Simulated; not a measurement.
The parent structure is ZnCu$_{2}$SnS$_{4}$ (space group I-4, No. 82; a = 5.468 Å, c = 10.935 Å). Axes: x, y, z lie along a, b, c of the conventional cell.

(Cell as relaxed with PBE.)

Levels (PAW): PBE (420 eV, no SOC); r2SCAN (500 eV, no SOC).

Each level relaxes its own structure.

```csv
base,PBE,r2SCAN
volume per atom,20.44 Å³,19.83 Å³
lattice parameter a,5.468 Å,5.414 Å
band gap,zero,0.47 eV
```

One thing is altered: uniaxial strain ε_zz = +5.63 %, all other strain components held at zero, atoms relaxed at fixed cell.

```csv
quantity,PBE,r2SCAN
energy relative to the base (free energy F),+18 meV/atom,…
"pressure (mean of the normal stresses, compression positive)",-3.3 GPa,…
largest internal atomic displacement,0.011 Å,…
band gap,zero,…
```

Problem. What does r2SCAN give?

Solution. 
- energy relative to the base (free energy F), r2SCAN: +19 meV/atom
- pressure (mean of the normal stresses, compression positive), r2SCAN: -3.8 GPa
- largest internal atomic displacement, r2SCAN: 0.013 Å
- band gap, r2SCAN: 0.32 eV

PBE's energy relative to the base lies 1.6 meV/atom below r2SCAN's; PBE's pressure lies 0.5 GPa above r2SCAN's; they disagree on the band gap. Neither level is exact; r2SCAN is the comparison here, not a measurement.

A case with no gap was solved on a k-mesh chosen for an insulator, which is coarse for it. No phonon test of stability was made. All final runs are without spin polarisation. Gaps under 0.05 eV, about the width of the smearing, are given as zero. The zero or small gap of ZnCu2SnS4 can change with the level of theory.
